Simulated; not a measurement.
Base system: Zr in the hcp (Mg type) structure (space group P6_3/mmc, No. 194; a = 3.1438 Å, c = 5.0928 Å; relaxed with 0.1 eV smearing). Axes: x lies along a and z along c of the hexagonal cell.

Computed with LDA, without spin-orbit coupling.

Strains are applied to the cell and any free atomic positions relax.

One change was made to it. Results:

The shortest interatomic distance drops by 0.0365 Å to 3.091 Å; the energy rises by 1.0 meV/atom; the band gap stays zero.

### Question
What was done to the base?
A. tensor shear ε_xz = +1.43 %
B. tensor shear ε_xz = +0.29 %
C. tensor shear ε_xz = +0.86 %
D. tensor shear ε_xz = +2.00 %

### Answer
A, tensor shear ε_xz = +1.43 %. For comparison, the shortest interatomic distance in the other runs: tensor shear ε_xz = +0.86 % gives 3.105 Å; tensor shear ε_xz = +2.00 % gives 3.078 Å; tensor shear ε_xz = +0.29 % gives 3.120 Å.

Stability against distortions was not tested. The final runs are not spin-polarised.
